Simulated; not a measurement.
Cell and atoms of amorphous Sn12As12Te36:

```yaml
crystal:
  lattice:
    - [11.86895, -0.56837, 0.57306]
    - [-0.56837, 11.08203, 0.71767]
    - [0.57306, 0.71767, 13.47156]
  atoms:
    - { symbol: Sn, position: [0.44623, 0.15574, 0.15614] }
    - { symbol: Sn, position: [0.78677, 0.07222, 0.06667] }
    - { symbol: Sn, position: [0.42381, 0.51439, 0.52151] }
    - { symbol: Sn, position: [0.67718, 0.60418, 0.26233] }
    - { symbol: Sn, position: [0.33855, 0.80748, 0.35818] }
    - { symbol: Sn, position: [0.62372, 0.05747, 0.51271] }
    - { symbol: Sn, position: [0.01136, 0.41636, 0.73412] }
    - { symbol: Sn, position: [0.64901, 0.41737, 0.97622] }
    - { symbol: Sn, position: [0.95089, 0.96352, 0.67747] }
    - { symbol: Sn, position: [0.45151, 0.70263, 0.82907] }
    - { symbol: Sn, position: [0.96993, 0.67187, 0.50025] }
    - { symbol: Sn, position: [0.14542, 0.36656, 0.34849] }
    - { symbol: As, position: [0.22908, 0.77335, 0.05514] }
    - { symbol: As, position: [0.51823, 0.85873, 0.04903] }
    - { symbol: As, position: [0.34804, 0.90562, 0.15561] }
    - { symbol: As, position: [0.93618, 0.63231, 0.04333] }
    - { symbol: As, position: [0.20073, 0.71409, 0.66053] }
    - { symbol: As, position: [0.96839, 0.02686, 0.36935] }
    - { symbol: As, position: [0.66713, 0.85570, 0.16888] }
    - { symbol: As, position: [0.07018, 0.69676, 0.88384] }
    - { symbol: As, position: [0.91023, 0.41502, 0.14269] }
    - { symbol: As, position: [0.79277, 0.26228, 0.45957] }
    - { symbol: As, position: [0.18156, 0.89885, 0.76015] }
    - { symbol: As, position: [0.25212, 0.24735, 0.60010] }
    - { symbol: Te, position: [0.52504, 0.28632, 0.42428] }
    - { symbol: Te, position: [0.83421, 0.16881, 0.25894] }
    - { symbol: Te, position: [0.31640, 0.94036, 0.90292] }
    - { symbol: Te, position: [0.92132, 0.67280, 0.75171] }
    - { symbol: Te, position: [0.74099, 0.83550, 0.59533] }
    - { symbol: Te, position: [0.82416, 0.81816, 0.36802] }
    - { symbol: Te, position: [0.41699, 0.57411, 0.29864] }
    - { symbol: Te, position: [0.67107, 0.56887, 0.48819] }
    - { symbol: Te, position: [0.55257, 0.10553, 0.72377] }
    - { symbol: Te, position: [0.31667, 0.16063, 0.35826] }
    - { symbol: Te, position: [0.11034, 0.17905, 0.76389] }
    - { symbol: Te, position: [0.34644, 0.03400, 0.61718] }
    - { symbol: Te, position: [0.13658, 0.06631, 0.22228] }
    - { symbol: Te, position: [0.21187, 0.53077, 0.83064] }
    - { symbol: Te, position: [0.11229, 0.66351, 0.28361] }
    - { symbol: Te, position: [0.77887, 0.38539, 0.62314] }
    - { symbol: Te, position: [0.59369, 0.13774, 0.96817] }
    - { symbol: Te, position: [0.15703, 0.50102, 0.53688] }
    - { symbol: Te, position: [0.99063, 0.19757, 0.51583] }
    - { symbol: Te, position: [0.61213, 0.51876, 0.77322] }
    - { symbol: Te, position: [0.13788, 0.22989, 0.99561] }
    - { symbol: Te, position: [0.12477, 0.89648, 0.50886] }
    - { symbol: Te, position: [0.40149, 0.35684, 0.71502] }
    - { symbol: Te, position: [0.62326, 0.34718, 0.20035] }
    - { symbol: Te, position: [0.01362, 0.83720, 0.12979] }
    - { symbol: Te, position: [0.73555, 0.68201, 0.99405] }
    - { symbol: Te, position: [0.79878, 0.17105, 0.76558] }
    - { symbol: Te, position: [0.65904, 0.88582, 0.80148] }
    - { symbol: Te, position: [0.95206, 0.97356, 0.94054] }
    - { symbol: Te, position: [0.42415, 0.75042, 0.60097] }
    - { symbol: Te, position: [0.56077, 0.97347, 0.30632] }
    - { symbol: Te, position: [0.13594, 0.43337, 0.11236] }
    - { symbol: Te, position: [0.91245, 0.48196, 0.34477] }
    - { symbol: Te, position: [0.88514, 0.34277, 0.95190] }
    - { symbol: Te, position: [0.43971, 0.62082, 0.05857] }
    - { symbol: Te, position: [0.36921, 0.32539, 0.99323] }
```

Calculation: PBE-D3(BJ), scalar-relativistic without spin-orbit coupling, PAW (unnamed code default set, large-core Te) (plane waves to 420 eV). Neutral PBE cell, which sets geometry, pressure and energy: sampling: a 2×2×2 Γ-centred mesh; Fermi-Dirac width 0.05 eV; no spin polarisation.

The cell was made by melting and quenching with the CHGNet potential and then relaxed with DFT. The hot cell started wider than the set density and was brought back towards it in steps. It is the lowest in DFT energy of 3 quenches. It is a model cell: composition and starting density were chosen by hand, and all elements were melted together. The geometry includes D3(BJ) dispersion. Its density started from a set value of 6.00 and ended at 6.54 g/cm³. Cooling (nominally 99 K/ps over its main leg) ran many orders faster than in experiment, which tends to leave more defects and strain. One small periodic cell is one sample of the glass; other quenches scatter about these values. Volume and shape were free in the relaxation.

Give the pressure, the energy against reference phases and the spacing of the highest filled and lowest empty levels.


```yaml
Pressure on a 2×2×2 Γ-centred mesh: 0.31 GPa
Largest force and stress component on that mesh (the relaxation ran on one k-point at (1/4, 1/4, 1/4)): 0.25 eV/Å and 0.6 GPa
Energy relative to Te3As2 (C2/m) + SnTe (Fm-3m) + trigonal Te (lowest mix at this level among the phases computed, not always the ambient ones): 0.141 eV/atom
Gap on a 2×2×2 Γ-centred mesh (PBE): within the smearing (under twice its width)
```

At PBE and the zone centre, how localised are the states just below and above the Fermi level (participation number: the atoms over which a state spreads)?

The highest filled state is spread over 35.5 atoms' worth, largest on Te34, with weights by element (charge in smoothed Voronoi cells) Te 0.75, As 0.14, Sn 0.10. The lowest empty state is spread over 37.9 atoms' worth, largest on Te41, with weights by element (charge in smoothed Voronoi cells) Te 0.72, Sn 0.14, As 0.13.

The levels at the Fermi energy are partly filled. A closed spacing in one fast-quenched cell at PBE doesn't show the material to be a metal.

Neighbours within Sn-Sn 3.34 Å, Sn-As 3.06 Å, Sn-Te 3.42 Å, As-As 2.92 Å, As-Te 3.14 Å, Te-Te 3.31 Å count as bonded.
